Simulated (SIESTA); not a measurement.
A self-consistent single point of SnO (P1, 8 atoms in the cell) with SIESTA.

Method of the run: GGA PBEsol, numerical atomic orbitals DZP, PseudoDojo PBEsol standard norm-conserving potentials (rewritten from UPF to PSML) run with SIESTA.

The change in words: atoms moved at random. Reference geometry (orthorhombic SnO, Cmc2_1, not the common tetragonal litharge-type phase):
```
SnO
1.0
    2.25090    -2.77840     0.00000
    2.25090     2.77840     0.00000
    0.00000     0.00000    12.15414
Sn O
4 4
Direct
  0.97221   0.02779   0.99983
  0.02779   0.97221   0.49983
  0.62356   0.37644   0.77072
  0.37644   0.62356   0.27072
  0.59271   0.40729   0.94945
  0.40729   0.59271   0.44945
  0.00475   0.99525   0.82154
  0.99525   0.00475   0.32154
```

Reference input (self-consistent single point, DFT, GGA PBEsol, numerical atomic orbitals DZP, PseudoDojo PBEsol standard norm-conserving potentials (rewritten from UPF to PSML)): XC.functional = GGA; XC.authors = PBEsol; potentials = PseudoDojo PBEsol standard; PAO.BasisSize = DZP; PAO.EnergyShift = 0.01 Ry; MeshCutoff = 400 Ry; kgrid.MonkhorstPack = 4 4 2; OccupationFunction = FD; ElectronicTemperature = 10 K; MaxSCFIterations = 150; SCF.Mixer.Method = Broyden; SCF.Mixer.Weight = 0.2. This run's input differs from it in these lines:

```diff
@@ -18,10 +18,10 @@
 %block AtomicCoordinatesAndAtomicSpecies
-     2.250903000   -2.623973695   12.152075796  1
-     2.250903000    2.623973695    6.075004796  1
-     2.250903000   -0.686597467    9.367440322  1
-     2.250903000    0.686597467    3.290369322  1
-     2.250903000   -0.515170372   11.539750122  2
-     2.250903000    0.515170372    5.462679122  2
-     2.250903000    2.752002228    9.985113819  2
-     2.250903000   -2.752002228    3.908042819  2
+     2.268264215   -2.632395016   12.139581338  1
+     2.252354832    2.643497490    6.064819625  1
+     2.178162819   -0.676617465    9.411328929  1
+     2.240116673    0.638408949    3.264675466  1
+     2.233949199   -0.512625360   11.526830269  2
+     2.264183328    0.499094567    5.452275176  2
+     2.258090133    2.815552503    9.966858297  2
+     2.312105053   -2.774912890    3.954119171  2
 %endblock AtomicCoordinatesAndAtomicSpecies
```

The program printed (abridged):

```
        iscf     Eharris(eV)        E_KS(eV)     FreeEng(eV)     dDmax    Ef(eV) dHmax(eV)
   scf:    1   -10336.360152   -10343.609791   -10343.609791  0.562257 -3.762240  9.730150
   scf:    2   -10354.586863   -10350.617103   -10350.617103  0.080832 -3.745245  2.907236
   scf:    3   -10351.885598   -10351.419542   -10351.419542  0.065988 -4.146575  1.683193
   scf:    4   -10351.687614   -10351.569162   -10351.569162  0.053579 -3.581502  0.918764
   scf:    5   -10351.631957   -10351.605843   -10351.605843  0.037723 -3.890993  0.280131
   [... 7 lines left out ...]
   scf:   13   -10351.613926   -10351.613926   -10351.613926  0.000033 -3.097240  0.000401
   scf:   14   -10351.613926   -10351.613926   -10351.613926  0.000021 -3.097191  0.000256
   scf:   15   -10351.613926   -10351.613926   -10351.613926  0.000013 -3.097162  0.000161
   scf:   16   -10351.613926   -10351.613926   -10351.613926  0.000008 -3.097140  0.000112
SCF Convergence by DM+H criterion
max |DM_out - DM_in|         :     0.0000078988
max |H_out - H_in|      (eV) :     0.0001119906
SCF cycle converged after 16 iterations

Using DM_out to compute the final energy and forces

siesta: E_KS(eV) =           -10351.6139

siesta: E_KS - E_eggbox =    -10351.6139

siesta: Atomic forces (eV/Ang):
     1   -0.041047   -0.121204    0.061539
     2    0.029216   -0.048977    0.488467
     3    0.125948    0.563155   -1.108631
     4    0.029177    0.096708    0.629597
     5    0.025364    0.213051    0.624854
     6    0.092690   -0.103691   -0.127901
     7   -0.096994   -0.662794    0.428361
     8   -0.164969    0.062748   -0.987241
   Tot   -0.000616   -0.001003    0.009045
   Max    1.108631
   Res    0.425287    sqrt( Sum f_i^2 / 3N )
   Max    1.108631    constrained

   [... lines left out ...]
siesta: FreeEng =    -10351.613926
   [... lines left out ...]
siesta:     0.019615   -0.000175   -0.000473
siesta:    -0.000175    0.008608    0.003629
siesta:    -0.000473    0.003629   -0.000931

siesta: Cell volume =        152.021629 Ang**3

siesta: Pressure (static):
siesta:                Solid            Molecule  Units
siesta:          -0.00009908         -0.00009386  Ry/Bohr**3
siesta:          -0.00909754         -0.00861803  eV/Ang**3
siesta:         -14.57585950        -13.80760843  kBar
```

The run converged in 16 iterations. Against the reference run the free energy goes up by 11.6 meV/atom, the pressure goes from -2.37 to -1.46 GPa, the largest force goes from 0.188 to 1.250 eV/Å and the gap on the mesh goes from 1.611 to 1.530 eV.

The starting cell comes from a database of computed structures (which also holds hypothetical and non-ambient phases and stackings), without a prior relaxation at this level. Its lattice was rescaled by a random factor within 2.5 % of one. For this run, on top of that: atoms moved at random. Values carry the incompleteness of an atom-centred basis. Forces in this geometry exceed 1 eV/Å.

Cost on one core of a shared machine: roughly 2 min.
